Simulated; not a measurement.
Step 3 of the relaxation of O interstitial in fcc Ag, charge 0: positions (Å) and forces (eV/Å). These are PBE, PAW (plane waves to 420 eV) values and carry that method's errors. 6×6×6 shifted k-points, no spin polarisation. The relaxation began from host sites. No random moves were made, so the site's symmetry is held. Other starts of this defect can end lower.

```
33
Lattice="8.2969 0.0000 0.0000 0.0000 8.2969 0.0000 0.0000 0.0000 8.2969" Properties=species:S:1:pos:R:3:forces:R:3 pbc="T T T"
Ag     0.0038     0.0038    -0.0015   -0.0430   -0.0430   -0.0817
Ag    -0.1648     2.2390     1.9094   -0.2841    0.2841   -0.2841
Ag     2.2390    -0.1648     1.9094    0.2841   -0.2841   -0.2841
Ag     2.0705     2.0705    -0.0015    0.0430    0.0430   -0.0817
Ag    -0.1648    -0.1648     4.3132   -0.2841   -0.2841    0.2841
Ag     0.0038     2.0705     6.2242   -0.0430    0.0430    0.0817
Ag     2.0705     0.0038     6.2242    0.0430   -0.0430    0.0817
Ag     2.2390     2.2390     4.3132    0.2841    0.2841    0.2841
Ag    -0.0086     4.1862    -0.0377   -0.0061   -0.0228    0.0228
Ag     0.0038     6.2211     2.0780   -0.0430   -0.0817   -0.0430
Ag     2.0705     4.1499     2.0780    0.0430    0.0817   -0.0430
Ag     2.0828     6.1849    -0.0377    0.0061    0.0228    0.0228
Ag     0.0038     4.1499     4.1447   -0.0430    0.0817    0.0430
Ag    -0.0086     6.1849     6.2604   -0.0061    0.0228   -0.0228
Ag     2.0828     4.1862     6.2604    0.0061   -0.0228   -0.0228
Ag     2.0705     6.2211     4.1447    0.0430   -0.0817    0.0430
Ag     4.1862    -0.0086    -0.0377   -0.0228   -0.0061    0.0228
Ag     4.1499     2.0705     2.0780    0.0817    0.0430   -0.0430
Ag     6.2211     0.0038     2.0780   -0.0817   -0.0430   -0.0430
Ag     6.1849     2.0828    -0.0377    0.0228    0.0061    0.0228
Ag     4.1499     0.0038     4.1447    0.0817   -0.0430    0.0430
Ag     4.1862     2.0828     6.2604   -0.0228    0.0061   -0.0228
Ag     6.1849    -0.0086     6.2604    0.0228   -0.0061   -0.0228
Ag     6.2211     2.0705     4.1447   -0.0817    0.0430    0.0430
Ag     4.1428     4.1428     0.0057    0.0160    0.0160   -0.0160
Ag     4.1862     6.1849     2.0656   -0.0228    0.0228   -0.0061
Ag     6.1849     4.1862     2.0656    0.0228   -0.0228   -0.0061
Ag     6.2283     6.2283     0.0057   -0.0160   -0.0160   -0.0160
Ag     4.1862     4.1862     4.1570   -0.0228   -0.0228    0.0061
Ag     4.1428     6.2283     6.2170    0.0160   -0.0160    0.0160
Ag     6.2283     4.1428     6.2170   -0.0160    0.0160    0.0160
Ag     6.1849     6.1849     4.1570    0.0228    0.0228    0.0061
O      1.0371     1.0371     3.1113    0.0000    0.0000    0.0000
```

The cell's energy here lies 0.040 eV above the relaxed end, reached after 5 steps.
